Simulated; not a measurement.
# Pressure series in SnTe

The parent structure is SnTe in the rock salt structure (space group Fm-3m, No. 225).

```
SnTe
1.0
    0.00000     3.18483     3.18483
    3.18483     0.00000     3.18483
    3.18483     3.18483     0.00000
Te Sn
1 1
Direct
  0.00000   0.00000   0.00000
  0.50000   0.50000   0.50000
```

Cell and atoms are relaxed at each pressure.

The values are results of r2SCAN (PAW, no spin-orbit coupling), not measurements.

Computed cases, in order: pressure −2 GPa; pressure −1 GPa; 0 GPa (base); pressure 0.9 GPa; pressure 2.1 GPa; pressure 9 GPa; pressure 15 GPa; pressure 22.5 GPa; pressure 30 GPa.

Task: Between which two neighbouring cases does the band gap open or close?

Result: Between pressure 0.9 GPa (0.07 eV) and pressure 2.1 GPa (zero). The whole series: pressure −2 GPa: 0.28 eV; pressure −1 GPa: 0.20 eV; 0 GPa (base): 0.13 eV; pressure 0.9 GPa: 0.07 eV; pressure 2.1 GPa: zero; pressure 9 GPa: zero; pressure 15 GPa: zero; pressure 22.5 GPa: zero; pressure 30 GPa: zero.

Spin-orbit coupling, missing from the scalar runs, can matter with Te. Load acts through the strain it causes; cell and atoms are relaxed under it. Stability against distortions was not tested. Competing high-pressure phases were not computed. All final runs are without spin polarisation. The zero or small gap of SnTe may open or grow at a better level of theory.
